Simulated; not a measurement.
This concerns the formation energy of RuSi2 (P4₂/mnm) from the elements. Reaction: Ru (hcp) + 2 Si (diamond) → RuSi2 (P4₂/mnm). A negative value means that the right-hand side lies lower. The value is per atom of the solid.

RuSi2 (P4₂/mnm), 6 atoms in the cell; this is a structure built by hand that this text hasn't matched to a measured one; spin state with PBE: run without spin, k-point mesh 10×8×8 on the run's own vectors.
```xyz
6
Lattice="0.0000 0.0000 2.9749 5.9622 0.0000 0.0000 0.0000 5.9622 0.0000" Properties=species:S:1:pos:R:3 pbc="T T T"
Ru     0.0000     0.0000     0.0000
Ru     2.9811     2.9811     1.4875
Si     1.6668     1.6668     0.0000
Si     4.2954     4.2954     0.0000
Si     1.3143     4.6479     1.4875
Si     4.6479     1.3143     1.4875
```

Ru (hcp, P6₃/mmc), 2 atoms in the cell; spin state with PBE: run without spin, k-point mesh 30×30×14 on the run's own vectors. Conventional cell: a = 2.722 Å, b = 2.722 Å, c = 4.294 Å, α = 90.00°, β = 90.00°, γ = 120.00°.

Si (diamond, Fd-3m), 2 atoms in the cell, k-point mesh 10×10×10 on the run's own vectors. Conventional cell: a = 5.470 Å, b = 5.470 Å, c = 5.470 Å, α = 90.00°, β = 90.00°, γ = 90.00°.

Computed with an electronic-structure code (plane waves, PAW), its PAW set soft_1, cutoff 420 eV, 500 eV for r2SCAN. The structures are at rest with PBE; other levels are single points on them. HSE06 runs on coarser k-point meshes, mended by the PBE difference between the two meshes. Some cells are metallic or hold partly filled levels, where a hybrid on a coarse mesh is less sure. Neutral cells; Fermi-Dirac smearing of at most 0.10 eV in the solids, energies taken to zero width. The lattices are those relaxed with PBE, so at other levels the solids can be strained, which adds to the spread. A dispersion term (D3(BJ), or D4 for r2SCAN) was computed beside these levels and is taken off wherever the name lacks it. Space groups of crystals are read within 0.01 Å. Nuclei at rest; no vibrational terms. The structures are the rest points that the relaxations reached, not proven lowest.

Predict the value from r2SCAN.

-0.18 eV/atom, for Ru (hcp) + 2 Si (diamond) → RuSi2 (P4₂/mnm).

What do the other levels give, and how wide is the spread?


```json
[
 {"Functional": "HSE06", "value (eV/atom)": "-0.34", "less r2SCAN": "-0.16"}
]
```

The levels shown span 0.16 eV/atom, from HSE06 (-0.34) to r2SCAN (-0.18).

The program is a code for electronic structure.
